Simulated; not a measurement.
## Which guests favour which phase of HfO2

Cells of 16 cation and 32 anion sites of HfO2, atoms relaxed at PBE from the phase named, without thermal motion. Doped cells keep the lattice vectors of the undoped phase, so strain from the guests isn't relaxed. Energies are per cation site over the monoclinic cell of the same make-up. Metal guests replace cations. N or F replaces O. Two guests sit on neighbouring sites. A vacancy empties an O site next to the guests. Where both kinds of O site were run, the lower is taken. These are ordered model cells; other placings weren't searched. A dash marks a start that left its phase or has no converged run in. A relaxation keeps the symmetry of its start, so cells that end above P1 had no distortion open that lowers it, and may be saddles; none was kicked.

Plane-wave PAW runs of the program, PBE at 420 eV, without spin–orbit coupling or a Hubbard term. No spin polarisation.

```tsv
cell	polar orthorhombic (meV)	antipolar orthorhombic (meV)	tetragonal (meV)
undoped	+80	+70	+160
with one Y and one Ta	+70	+63	–
with one Si	–	+117	–
with one Mg and one O vacancy	+75	+74	–
with one Zn and one O vacancy	+71	+72	–
with one Ta and one N	+83	+74	–
with one Ca and one O vacancy	+56	+35	–
with one Ti	+81	+77	+150
```

Undoped, the polar phase lies +80 meV from the monoclinic one. Of these cells it is lowest with one Ca and one O vacancy (+56 meV) and highest with one Ta and one N (+83 meV); one of these two has a neighbour in the order within 3 meV, and no finer mesh was run to part them.
